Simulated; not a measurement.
A structure of (MgO)13/(NbN)5 rock salt (110) superlattice on NbN (NbN held in this type, which need not be the stable form) (the substrate's cell is 0.2 % off cubic on its mesh, so the two in-plane strains differ) off equilibrium:

```xyz
36
Lattice="3.1284 0.0000 0.0000 0.0000 4.4167 0.0000 0.0000 0.0000 26.7508" Properties=species:S:1:pos:R:3 pbc="T T T"
Mg     0.0000     0.0000     0.0000
O      0.0000     2.2083     0.0000
Mg     1.5642     2.2083     1.4561
O      1.5642     0.0000     1.4561
Mg     0.0000     0.0000     2.9123
O      0.0000     2.2083     2.9123
Mg     1.5642     2.2083     4.3684
O      1.5642     0.0000     4.3684
Mg     0.0000     0.0000     5.8246
O      0.0000     2.2083     5.8246
Mg     1.5642     2.2083     7.2807
O      1.5642     0.0000     7.2807
Mg     0.0000     0.0000     8.7369
O      0.0000     2.2083     8.7369
Mg     1.5642     2.2083    10.1930
O      1.5642     0.0000    10.1930
Mg     0.0000     0.0000    11.6492
O      0.0000     2.2083    11.6492
Mg     1.5642     2.2083    13.1053
O      1.5642     0.0000    13.1053
Mg     0.0000     0.0000    14.5614
O      0.0000     2.2083    14.5614
Mg     1.5642     2.2083    16.0176
O      1.5642     0.0000    16.0176
Mg     0.0000     0.0000    17.4737
O      0.0000     2.2083    17.4737
Nb     1.5642     2.2083    18.9839
N      1.5642     0.0000    18.9839
Nb     0.0000     0.0000    20.5481
N      0.0000     2.2083    20.5481
Nb     1.5642     2.2083    22.1123
N      1.5642     0.0000    22.1123
Nb     0.0000     0.0000    23.6765
N      0.0000     2.2083    23.6765
Nb     1.5642     2.2083    25.2407
N      1.5642     0.0000    25.2407
```

Computed with PBE (plane waves to 420 eV, PAW). Scalar-relativistic, without spin–orbit coupling; the runs are not spin-polarised. Its k-point mesh 12×8×2, Fermi–Dirac width 0.05 eV.

**Question.** What forces act on the atoms (eV/Å, in the order given), and what is the pressure?

**Answer.** 
| atom | Fx | Fy | Fz |
|---|---|---|---|
| Mg1 | 0.000 | 0.000 | -0.271 |
| O2 | 0.000 | 0.000 | 1.661 |
| Mg3 | 0.000 | 0.000 | 0.288 |
| O4 | 0.000 | 0.000 | 0.158 |
| Mg5 | 0.000 | 0.000 | 0.078 |
| O6 | 0.000 | 0.000 | -0.161 |
| Mg7 | 0.000 | 0.000 | 0.085 |
| O8 | 0.000 | 0.000 | -0.055 |
| Mg9 | 0.000 | 0.000 | 0.049 |
| O10 | 0.000 | 0.000 | -0.056 |
| Mg11 | 0.000 | 0.000 | 0.026 |
| O12 | 0.000 | 0.000 | -0.024 |
| Mg13 | 0.000 | 0.000 | 0.000 |
| O14 | 0.000 | 0.000 | 0.000 |
| Mg15 | 0.000 | 0.000 | -0.026 |
| O16 | 0.000 | 0.000 | 0.024 |
| Mg17 | 0.000 | 0.000 | -0.049 |
| O18 | 0.000 | 0.000 | 0.056 |
| Mg19 | 0.000 | 0.000 | -0.085 |
| O20 | 0.000 | 0.000 | 0.055 |
| Mg21 | 0.000 | 0.000 | -0.078 |
| O22 | 0.000 | 0.000 | 0.161 |
| Mg23 | 0.000 | 0.000 | -0.288 |
| O24 | 0.000 | 0.000 | -0.158 |
| Mg25 | 0.000 | 0.000 | 0.271 |
| O26 | 0.000 | 0.000 | -1.661 |
| Nb27 | 0.000 | 0.000 | 4.183 |
| N28 | 0.000 | 0.000 | -1.367 |
| Nb29 | 0.000 | 0.000 | 0.034 |
| N30 | 0.000 | 0.000 | 0.349 |
| Nb31 | 0.000 | 0.000 | 0.000 |
| N32 | 0.000 | 0.000 | 0.000 |
| Nb33 | 0.000 | 0.000 | -0.034 |
| N34 | 0.000 | 0.000 | -0.349 |
| Nb35 | 0.000 | 0.000 | -4.183 |
| N36 | 0.000 | 0.000 | 1.367 |

Pressure: -3.26 GPa.
